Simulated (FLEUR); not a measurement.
FLEUR run on SrBi₃ (Pm-3m, 4 atoms in the cell): self-consistent single point.

Method: LDA (Perdew-Zunger), all-electron FLAPW (FLEUR), scalar-relativistic valence.

```yaml
crystal:
  lattice:
    - [5.04969, 0.00000, 0.00000]
    - [0.00000, 5.04969, 0.00000]
    - [0.00000, 0.00000, 5.04969]
  atoms:
    - { symbol: Sr, position: [0.00000, 0.00000, 0.00000] }
    - { symbol: Bi, position: [0.50000, 0.50000, 0.00000] }
    - { symbol: Bi, position: [0.00000, 0.50000, 0.50000] }
    - { symbol: Bi, position: [0.50000, 0.00000, 0.50000] }
```

Reference input (self-consistent single point, DFT, PBEsol, all-electron FLAPW (FLEUR), scalar-relativistic valence): Kmax = 3.8 1/bohr; GmaxXC = 15.2 1/bohr; xcFunctional = PBEs; jspins = 1; l_soc = F; mode = gauss; fermiSmearingEnergy = 0.00367493 Htr; mesh (inpgen div1-3) = 5 5 5; inpgen gamma flag = false; Gmax = 15.2 1/bohr; numbands = 0; maxIterBroyd = 15. This run's input differs from it in these lines:

```diff
@@ -16,3 +16,3 @@
 &comp jspins=1 /
-&exco xctyp='PBEs' /
+&exco xctyp='pz' /
 &kpt div1=5 div2=5 div3=5 /
@@ -29,3 +29,3 @@
       <coreElectrons ctail="T" frcor="F" kcrel="0" coretail_lmax="0"/>
-      <xcFunctional name="PBEs" relativisticCorrections="F"/>
+      <xcFunctional name="pz" relativisticCorrections="F"/>
       <magnetism jspins="1"/>
```

Output, abridged:

```
 Iteration:     1   Distance:       5.22104585 me/bohr^3
 Iteration:     2   Distance:       4.89204313 me/bohr^3
 Iteration:     3   Distance:       1.05019056 me/bohr^3
 Iteration:     4   Distance:       0.17770017 me/bohr^3
 Iteration:     5   Distance:       0.15243684 me/bohr^3
   [... 6 lines left out ...]
 Iteration:    12   Distance:       0.00007935 me/bohr^3
 Iteration:    13   Distance:       0.00001295 me/bohr^3
 Iteration:    14   Distance:       0.00001321 me/bohr^3
 Iteration:    15   Distance:       0.00000129 me/bohr^3
 Run finished successfully
 Stop message:
   Structural relaxation: Done

[file out, last iteration]
             iter=     16
[...]
          total density-effective poten   -1.2090115329E+05
          total charge density-energy d   -1.2629569469E+03
 Updated energy parameters for spin:           1
[...]
 fermi energy and band-weighting factors:
    0.607960    0.637832

[...]
FERMIE:
          first approx. to ef    (T=0)  :   0.285224 htr   (energy of the highest occ. eigenvalue)
          number of occ. states  (T=0)  :        274
          first approx. to seigv (T=0)  : -18.566593 htr
          sum of weights of occ. states :  27.512000
          sum of semicore charge        :   0.000000 e
          fermi energy=   0.28784 har   work function=  -7.83250 ev
          number of valence electrons=  55.00000
   [... lines left out ...]
          total moment                 =     0.00000
 Direct bandgap for spin            1 :    2.5569697729635410E-002  Htr
 ---->    free energy=                    -67886.4425783817 htr
   [... lines left out ...]
      extrapolation for T->0
 ---->    total electron energy=          -67886.4425783817 htr
 ***** TOTAL FORCES ON ATOMS *****
 TOTAL FORCE FOR ATOM TYPE=  1  X=  0.000   Y=  0.000   Z=  0.000
                       FX_TOT= 0.000000 FY_TOT= 0.000000 FZ_TOT= 0.000000
 TOTAL FORCE FOR ATOM TYPE=  2  X=  4.771   Y=  4.771   Z=  0.000
                       FX_TOT= 0.000000 FY_TOT= 0.000000 FZ_TOT= 0.000000
 Structural relaxation: Done
```

The run converged in 15 iterations. FLEUR gives forces in its relaxation mode, with a further iteration, so its stop message speaks of a relaxation. 

The starting cell comes from a database of computed structures (which also holds hypothetical and non-ambient phases and stackings), without a prior relaxation at this level. Its lattice was rescaled by a random factor within 2.5 % of one. Spin-orbit coupling is off. Values depend on the basis (sphere radii, cutoffs, local orbitals), which need not be converged. The log's line on a gap gives a spacing of levels on this mesh, which the program prints for metals too. With Gaussian smearing FLEUR prints an entropy term of zero, so the log's "free energy" is the internal energy. Its "work function" is only the Fermi energy with the sign reversed, since a bulk cell has no vacuum level.

Cost on one core of a shared machine: roughly 40 s.
